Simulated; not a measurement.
Effect of uniaxial strain ε_xx = −2.81 % on ZnCu2SnS4

Consider ZnCu2SnS4 (space group I-4, No. 82; a = 5.468 Å, c = 10.935 Å). Axes: x, y, z lie along a, b, c of the conventional cell.

Now apply this change: the cell is compressed by 2.81 % along x with no lateral relaxation, atoms relaxed at fixed cell.

The values are results of PBE, spin-orbit coupling left out, not measurements. Settings: 9×9×9 k-points, 0.05 eV Fermi–Dirac smearing.

Volume per atom: 19.86 Å³ (base 20.44 Å³)
Space group: C2 (No. 5) (base I-4 (No. 82))
Shortest interatomic distance: 229.3 pm (base 231.7 pm)
Energy relative to the base (free energy F): +4.7 meV/atom
Band gap: 0.13 eV (base zero)
Gap character: direct at Γ
Valence-band top at Γ (three highest levels, from the VBM): 0.00, -0.01, -0.07 eV
Valley order (the lowest conduction-band minima on the path, energy above the VBM, named in the base's zone): Γ 0.13 eV; X (0, 0, 1/2) 0.53 eV; X (1/2, 1/2, 0) 0.54 eV (base Γ 0.05 eV; X (0, 0, 1/2) 0.47 eV)
Stress (xx, yy, zz, yz, xz, xy; compression positive): (2.7, 1.7, 1.7, 0.0, 0.0, 0.0) GPa (rough)

Final structure:

```xyz
8
Lattice="-2.6573 2.7342 5.4674 2.6573 -2.7342 5.4674 2.6573 2.7342 -5.4674" Properties=species:S:1:pos:R:3 pbc="T T T"
Cu     0.0000     0.0000    -0.0016
Cu     0.0000     2.7342     2.7403
Zn     2.6573     0.0000     2.7272
Sn     0.0000     0.0000     5.4694
S      1.3798     1.4551     4.0509
S      1.2776     1.2790    -1.4166
S      1.4256    -1.4129     6.8838
S      1.2317     4.1471     1.4164
```

Without a gap, meshes like the base's 9×9×9 leave anisotropic stresses uncertain by several tenths of a GPa, and small strain energies with them. Whether these cells are dynamically stable was not tested. All final runs are without spin polarisation. Gaps under 0.05 eV, about the width of the smearing, are given as zero. A zero or small gap of ZnCu2SnS4 can be the functional's error rather than a property of the material. k-point labels follow each cell's own Brillouin zone.
